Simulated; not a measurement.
# TaN₃ (model structure, started from the ReO3 type, Pm-3m, No. 221, 4 atoms in the cell)

Level of theory: r²SCAN (PAW).

Settings: plane-wave cutoff 560 eV, 14×14×14 k mesh, Fermi–Dirac smearing 0.05 eV, scalar-relativistic PAW data made under PBE.

Cell (relaxed at this level):

```
TaN3
1.0
    4.05270     0.00000     0.00000
    0.00000     4.05270     0.00000
    0.00000     0.00000     4.05270
Ta N
1 3
Direct
  0.00000   0.00000   0.00000
  0.00000   0.50000   0.00000
  0.50000   0.00000   0.00000
  0.00000   0.00000   0.50000
```

```
Quantity                 Value
---------------  -------------
band gap         zero (no gap)
bulk modulus B0        160 GPa
```

Note: the bulk modulus is −V dP/dV from two relaxed cells at ±2 % in volume; the relaxation could raise the start's symmetry but not lower it, so the cell can be a saddle point.

Spin–orbit coupling is not included; it can open a gap where bands touch, and shift volumes and moduli.

Static lattice: no zero-point or thermal effects.

The cell relaxation alone, without the two strained cells for the bulk modulus, cost roughly 90 core-seconds of CPU time.

A model structure was made by putting elements into a prototype or built by hand; it is no filed structure, need not be a known phase, and can be a saddle point held by its symmetry.
